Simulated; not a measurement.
We consider TeO2 (Pbca, No. 61), described by r²SCAN (PAW).

Settings: plane-wave cutoff 560 eV, 6×6×4 k mesh (along the axes of the cell as run), Fermi–Dirac smearing 0.01 eV, scalar-relativistic PAW data made under PBE.

Properties against volume:

Shape and atoms are relaxed at each volume.

```csv
V (Å³/atom),P (GPa),direct gap at Γ (eV)
15.290,1.26,2.606
15.608,0.56,2.651
15.927,0.00,2.699
16.245,-0.45,2.747
16.564,-0.80,2.798
```

A straight line through the gaps at Γ against ln V gives a volume deformation potential dE_g(Γ)/d ln V of 2.4 eV: the gap at Γ narrows under compression.

Note: the bulk modulus comes from volumes at which shape and atoms were relaxed.

Spin–orbit coupling is not included.
